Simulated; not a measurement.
The starting structures come from a database of crystals and need not be the phases stable at ambient conditions.

Crystal: Li2TiGeO5 (P4/nmm, not sure to be the ambient phase, 18 atoms a cell, 11.2 Å³ an atom, -6 GPa at this level); planes in its conventional cell.

Computed with r2SCAN (plane waves, PAW).

κ is the decay constant of the slowest-decaying evanescent electron state in the gap (its amplitude falls as exp(-κz)), along the normal of the plane. The gap is the functional's own, uncorrected, and κ follows it; spin-orbit coupling is left out. Mid-gap values are interpolated between the computed energies.

```csv
plane,area of the cell (Å²),mid-gap κ (1/Å),largest κ in the gap (1/Å)
(110),42.9,0.48,0.48
(001),44.3,(withheld),(withheld)
(111),61.7,(withheld),(withheld)
```

The slowest decay depends on the direction. Supply the withheld values.


- (001), mid-gap κ (1/Å): 0.40
- (001), largest κ in the gap (1/Å): 0.41
- (111), mid-gap κ (1/Å): 0.52
- (111), largest κ in the gap (1/Å): 0.52
